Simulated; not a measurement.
## TiN: response to strain

Consider TiN in the rock salt structure (space group Fm-3m, No. 225; relaxed with 0.1 eV smearing).

```xyz
2
Lattice="0.0000 2.1166 2.1166 2.1166 0.0000 2.1166 2.1166 2.1166 0.0000" Properties=species:S:1:pos:R:3 pbc="T T T"
N      0.0000     0.0000     0.0000
Ti     2.1166     2.1166     2.1166
```

Cartesian axes are those of the cell as printed.

Strains are applied to the cell and any free atomic positions relax; under biaxial strain the out-of-plane vector relaxes too.

Computed with r2SCAN, no spin-orbit coupling.

Notes on the quantities. energy relative to the base: free energy F; pressure: mean of the normal stresses, compression positive.

```csv
variant,volume per atom,energy relative to the base,pressure,space group
base,9.48 Å³,0 meV/atom,0.0 GPa,Fm-3m (No. 225)
"biaxial strain −4.72 %, plane normal [001], relaxed out of plane",8.80 Å³,+110 meV/atom,29.6 GPa,I4/mmm (No. 139)
"biaxial strain −4.61 %, plane normal [001], relaxed out of plane",8.81 Å³,+105 meV/atom,28.7 GPa,I4/mmm (No. 139)
"biaxial strain +1.20 %, plane normal [001], relaxed out of plane",9.66 Å³,+5.6 meV/atom,-5.1 GPa,I4/mmm (No. 139)
isotropic strain −5.73 %,7.94 Å³,+0.311 eV/atom,75.6 GPa,Fm-3m (No. 225)
isotropic strain −3.83 %,8.43 Å³,+131 meV/atom,44.2 GPa,Fm-3m (No. 225)
isotropic strain +1.28 %,9.85 Å³,+12 meV/atom,-10.4 GPa,Fm-3m (No. 225)
uniaxial strain ε_xx = +2.88 %,9.75 Å³,+13 meV/atom,-7.4 GPa,I4/mmm (No. 139)
uniaxial strain ε_zz = +2.01 %,9.67 Å³,+6.8 meV/atom,-5.4 GPa,I4/mmm (No. 139)
tensor shear ε_xz = +0.22 %,9.48 Å³,+0.1 meV/atom,0.0 GPa,Immm (No. 71)
```

No phonon test of stability was made. The final runs are not spin-polarised. An odd electron count without spin: TiN.
